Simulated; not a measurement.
Start of a relaxation of beta tin (0 0 1) on diamond (0 0 1) (film strained to the substrate, started from cuts of the bulks and a machine-learned relaxation; slabs C80 and Sn12, which can lie off the formulas), prepared with a machine-learned potential:

```yaml
crystal:
  lattice:
    - [5.64712, 0.00000, 0.00001]
    - [0.00000, 5.64712, 0.00000]
    - [0.00006, -0.00001, 26.66359]
  atoms:
    - { symbol: C, position: [0.79900, 0.57359, 0.07189] }
    - { symbol: C, position: [0.40238, 0.78014, 0.07248] }
    - { symbol: C, position: [0.61335, 0.20302, 0.07216] }
    - { symbol: C, position: [0.20677, 0.38850, 0.07269] }
    - { symbol: C, position: [0.01928, 0.99233, 0.07038] }
    - { symbol: C, position: [0.56385, 0.60445, 0.04416] }
    - { symbol: C, position: [0.21009, 0.88366, 0.04135] }
    - { symbol: C, position: [0.44438, 0.36917, 0.04539] }
    - { symbol: C, position: [0.97072, 0.41253, 0.04540] }
    - { symbol: C, position: [0.85032, 0.17170, 0.04260] }
    - { symbol: C, position: [0.91150, 0.28474, 0.14093] }
    - { symbol: C, position: [0.50239, 0.48908, 0.14129] }
    - { symbol: C, position: [0.70776, 0.88785, 0.13798] }
    - { symbol: C, position: [0.31356, 0.08505, 0.13932] }
    - { symbol: C, position: [0.09944, 0.69061, 0.13940] }
    - { symbol: C, position: [0.70713, 0.38703, 0.11007] }
    - { symbol: C, position: [0.29669, 0.59048, 0.10818] }
    - { symbol: C, position: [0.51281, 0.98838, 0.10377] }
    - { symbol: C, position: [0.11741, 0.18377, 0.10725] }
    - { symbol: C, position: [0.90218, 0.78703, 0.10313] }
    - { symbol: C, position: [0.80521, 0.58862, 0.20702] }
    - { symbol: C, position: [0.40556, 0.78841, 0.20684] }
    - { symbol: C, position: [0.60722, 0.18620, 0.20701] }
    - { symbol: C, position: [0.20587, 0.38766, 0.20718] }
    - { symbol: C, position: [0.00677, 0.98711, 0.20692] }
    - { symbol: C, position: [0.60561, 0.68998, 0.17335] }
    - { symbol: C, position: [0.20616, 0.88795, 0.17306] }
    - { symbol: C, position: [0.40665, 0.28614, 0.17399] }
    - { symbol: C, position: [0.00571, 0.48876, 0.17380] }
    - { symbol: C, position: [0.80799, 0.08524, 0.17330] }
    - { symbol: C, position: [0.90537, 0.28784, 0.27387] }
    - { symbol: C, position: [0.50595, 0.48754, 0.27381] }
    - { symbol: C, position: [0.70574, 0.88763, 0.27382] }
    - { symbol: C, position: [0.30535, 0.08782, 0.27384] }
    - { symbol: C, position: [0.10610, 0.68748, 0.27386] }
    - { symbol: C, position: [0.70582, 0.38761, 0.24039] }
    - { symbol: C, position: [0.30633, 0.58789, 0.24044] }
    - { symbol: C, position: [0.50552, 0.98760, 0.24045] }
    - { symbol: C, position: [0.10514, 0.18774, 0.24050] }
    - { symbol: C, position: [0.90617, 0.78766, 0.24046] }
    - { symbol: C, position: [0.80632, 0.58789, 0.34067] }
    - { symbol: C, position: [0.40617, 0.78766, 0.34065] }
    - { symbol: C, position: [0.60514, 0.18774, 0.34061] }
    - { symbol: C, position: [0.20581, 0.38761, 0.34072] }
    - { symbol: C, position: [0.00551, 0.98760, 0.34065] }
    - { symbol: C, position: [0.60610, 0.68748, 0.30725] }
    - { symbol: C, position: [0.20574, 0.88763, 0.30729] }
    - { symbol: C, position: [0.40537, 0.28784, 0.30724] }
    - { symbol: C, position: [0.00595, 0.48754, 0.30730] }
    - { symbol: C, position: [0.80535, 0.08782, 0.30727] }
    - { symbol: C, position: [0.90665, 0.28614, 0.40712] }
    - { symbol: C, position: [0.50571, 0.48876, 0.40731] }
    - { symbol: C, position: [0.70616, 0.88795, 0.40805] }
    - { symbol: C, position: [0.30798, 0.08524, 0.40781] }
    - { symbol: C, position: [0.10560, 0.68998, 0.40775] }
    - { symbol: C, position: [0.70587, 0.38766, 0.37393] }
    - { symbol: C, position: [0.30521, 0.58862, 0.37409] }
    - { symbol: C, position: [0.50678, 0.98711, 0.37419] }
    - { symbol: C, position: [0.10722, 0.18620, 0.37410] }
    - { symbol: C, position: [0.90556, 0.78841, 0.37426] }
    - { symbol: C, position: [0.79668, 0.59048, 0.47293] }
    - { symbol: C, position: [0.40218, 0.78703, 0.47798] }
    - { symbol: C, position: [0.61741, 0.18376, 0.47386] }
    - { symbol: C, position: [0.20713, 0.38703, 0.47103] }
    - { symbol: C, position: [0.01280, 0.98838, 0.47733] }
    - { symbol: C, position: [0.59944, 0.69060, 0.44170] }
    - { symbol: C, position: [0.20776, 0.88785, 0.44313] }
    - { symbol: C, position: [0.41149, 0.28474, 0.44018] }
    - { symbol: C, position: [0.00238, 0.48908, 0.43981] }
    - { symbol: C, position: [0.81355, 0.08505, 0.44178] }
    - { symbol: C, position: [0.94437, 0.36917, 0.53571] }
    - { symbol: C, position: [0.47072, 0.41253, 0.53570] }
    - { symbol: C, position: [0.71010, 0.88366, 0.53976] }
    - { symbol: C, position: [0.35032, 0.17170, 0.53851] }
    - { symbol: C, position: [0.06385, 0.60445, 0.53695] }
    - { symbol: C, position: [0.70677, 0.38850, 0.50842] }
    - { symbol: C, position: [0.29899, 0.57359, 0.50922] }
    - { symbol: C, position: [0.51927, 0.99233, 0.51073] }
    - { symbol: C, position: [0.11335, 0.20302, 0.50895] }
    - { symbol: C, position: [0.90238, 0.78014, 0.50863] }
    - { symbol: Sn, position: [0.33204, 0.08623, 0.61825] }
    - { symbol: Sn, position: [0.78154, 0.11377, 0.69887] }
    - { symbol: Sn, position: [0.44667, 0.54480, 0.66870] }
    - { symbol: Sn, position: [0.82750, 0.76122, 0.61021] }
    - { symbol: Sn, position: [0.27216, 0.09205, 0.74517] }
    - { symbol: Sn, position: [0.77208, 0.09204, 0.83594] }
    - { symbol: Sn, position: [0.66915, 0.59591, 0.81358] }
    - { symbol: Sn, position: [0.16891, 0.59592, 0.76752] }
    - { symbol: Sn, position: [0.28147, 0.11380, 0.88224] }
    - { symbol: Sn, position: [0.83197, 0.08625, 0.96286] }
    - { symbol: Sn, position: [0.32752, 0.76122, 0.97090] }
    - { symbol: Sn, position: [0.94660, 0.54484, 0.91242] }
```

Computed with PBE (plane waves to 420 eV, PAW). Scalar-relativistic, without spin–orbit coupling; the runs are not spin-polarised. Its k-point mesh 5×5×1, Fermi–Dirac width 0.05 eV.

Held fixed: cell quantities a, b, gamma; free forces relaxed under 0.04 eV/Å.

### Question
What does it relax into, and how much energy is released?

### Answer
The energy falls by 3.920 eV, and the end has space group Pc.

```yaml
crystal:
  lattice:
    - [5.64712, 0.00000, 0.00013]
    - [0.00000, 5.64712, 0.00002]
    - [0.00062, 0.00010, 25.97602]
  atoms:
    - { symbol: C, position: [0.79453, 0.54548, 0.06696] }
    - { symbol: C, position: [0.39702, 0.75529, 0.06433] }
    - { symbol: C, position: [0.61245, 0.17273, 0.06645] }
    - { symbol: C, position: [0.20164, 0.36043, 0.06776] }
    - { symbol: C, position: [0.01030, 0.96432, 0.06436] }
    - { symbol: C, position: [0.55957, 0.57602, 0.03989] }
    - { symbol: C, position: [0.20443, 0.85728, 0.03024] }
    - { symbol: C, position: [0.43899, 0.33722, 0.03710] }
    - { symbol: C, position: [0.96744, 0.38789, 0.03664] }
    - { symbol: C, position: [0.84095, 0.13171, 0.03470] }
    - { symbol: C, position: [0.90710, 0.25716, 0.13692] }
    - { symbol: C, position: [0.49917, 0.45956, 0.13699] }
    - { symbol: C, position: [0.70290, 0.85920, 0.13392] }
    - { symbol: C, position: [0.30797, 0.05674, 0.13532] }
    - { symbol: C, position: [0.09753, 0.66206, 0.13562] }
    - { symbol: C, position: [0.70317, 0.35626, 0.10529] }
    - { symbol: C, position: [0.29042, 0.56220, 0.10269] }
    - { symbol: C, position: [0.50713, 0.95966, 0.09831] }
    - { symbol: C, position: [0.11417, 0.15484, 0.10196] }
    - { symbol: C, position: [0.89889, 0.75947, 0.09853] }
    - { symbol: C, position: [0.80231, 0.55952, 0.20457] }
    - { symbol: C, position: [0.40261, 0.75935, 0.20446] }
    - { symbol: C, position: [0.60347, 0.15808, 0.20459] }
    - { symbol: C, position: [0.20289, 0.35886, 0.20482] }
    - { symbol: C, position: [0.00323, 0.95856, 0.20452] }
    - { symbol: C, position: [0.60173, 0.66070, 0.16992] }
    - { symbol: C, position: [0.20287, 0.85930, 0.16996] }
    - { symbol: C, position: [0.40303, 0.25777, 0.17060] }
    - { symbol: C, position: [0.00268, 0.45950, 0.17062] }
    - { symbol: C, position: [0.80416, 0.05688, 0.17000] }
    - { symbol: C, position: [0.90262, 0.25902, 0.27338] }
    - { symbol: C, position: [0.50309, 0.45878, 0.27336] }
    - { symbol: C, position: [0.70290, 0.85882, 0.27334] }
    - { symbol: C, position: [0.30252, 0.05901, 0.27336] }
    - { symbol: C, position: [0.10326, 0.65869, 0.27336] }
    - { symbol: C, position: [0.70283, 0.35884, 0.23895] }
    - { symbol: C, position: [0.30359, 0.55881, 0.23900] }
    - { symbol: C, position: [0.50262, 0.95890, 0.23896] }
    - { symbol: C, position: [0.10213, 0.15899, 0.23904] }
    - { symbol: C, position: [0.90325, 0.75875, 0.23897] }
    - { symbol: C, position: [0.80357, 0.55881, 0.34211] }
    - { symbol: C, position: [0.40322, 0.75874, 0.34214] }
    - { symbol: C, position: [0.60210, 0.15898, 0.34207] }
    - { symbol: C, position: [0.20281, 0.35884, 0.34216] }
    - { symbol: C, position: [0.00260, 0.95889, 0.34214] }
    - { symbol: C, position: [0.60325, 0.65868, 0.30775] }
    - { symbol: C, position: [0.20290, 0.85882, 0.30777] }
    - { symbol: C, position: [0.40261, 0.25901, 0.30773] }
    - { symbol: C, position: [0.00309, 0.45878, 0.30774] }
    - { symbol: C, position: [0.80251, 0.05901, 0.30775] }
    - { symbol: C, position: [0.90298, 0.25776, 0.41051] }
    - { symbol: C, position: [0.50262, 0.45949, 0.41049] }
    - { symbol: C, position: [0.70281, 0.85930, 0.41115] }
    - { symbol: C, position: [0.30410, 0.05688, 0.41111] }
    - { symbol: C, position: [0.10167, 0.66069, 0.41119] }
    - { symbol: C, position: [0.70285, 0.35885, 0.37628] }
    - { symbol: C, position: [0.30227, 0.55951, 0.37654] }
    - { symbol: C, position: [0.50320, 0.95855, 0.37658] }
    - { symbol: C, position: [0.10343, 0.15808, 0.37652] }
    - { symbol: C, position: [0.90257, 0.75934, 0.37665] }
    - { symbol: C, position: [0.79034, 0.56219, 0.47841] }
    - { symbol: C, position: [0.39881, 0.75946, 0.48258] }
    - { symbol: C, position: [0.61408, 0.15483, 0.47915] }
    - { symbol: C, position: [0.20309, 0.35625, 0.47581] }
    - { symbol: C, position: [0.00704, 0.95965, 0.48280] }
    - { symbol: C, position: [0.59746, 0.66205, 0.44549] }
    - { symbol: C, position: [0.20283, 0.85919, 0.44719] }
    - { symbol: C, position: [0.40703, 0.25715, 0.44419] }
    - { symbol: C, position: [0.99910, 0.45955, 0.44412] }
    - { symbol: C, position: [0.80790, 0.05674, 0.44578] }
    - { symbol: C, position: [0.93888, 0.33720, 0.54401] }
    - { symbol: C, position: [0.46733, 0.38788, 0.54447] }
    - { symbol: C, position: [0.70431, 0.85726, 0.55086] }
    - { symbol: C, position: [0.34084, 0.13169, 0.54640] }
    - { symbol: C, position: [0.05946, 0.57601, 0.54122] }
    - { symbol: C, position: [0.70155, 0.36042, 0.51335] }
    - { symbol: C, position: [0.29443, 0.54547, 0.51414] }
    - { symbol: C, position: [0.51020, 0.96431, 0.51675] }
    - { symbol: C, position: [0.11235, 0.17272, 0.51466] }
    - { symbol: C, position: [0.89692, 0.75528, 0.51678] }
    - { symbol: Sn, position: [0.28161, 0.99926, 0.62927] }
    - { symbol: Sn, position: [0.79484, 0.50236, 0.71354] }
    - { symbol: Sn, position: [0.56292, 0.60026, 0.61268] }
    - { symbol: Sn, position: [0.81164, 0.11349, 0.61477] }
    - { symbol: Sn, position: [0.29841, 0.30744, 0.72480] }
    - { symbol: Sn, position: [0.79849, 0.30745, 0.85630] }
    - { symbol: Sn, position: [0.73789, 0.82468, 0.81185] }
    - { symbol: Sn, position: [0.23791, 0.82465, 0.76926] }
    - { symbol: Sn, position: [0.29495, 0.50237, 0.86757] }
    - { symbol: Sn, position: [0.78176, 0.99933, 0.95184] }
    - { symbol: Sn, position: [0.31180, 0.11351, 0.96633] }
    - { symbol: Sn, position: [0.06306, 0.60028, 0.96842] }
```
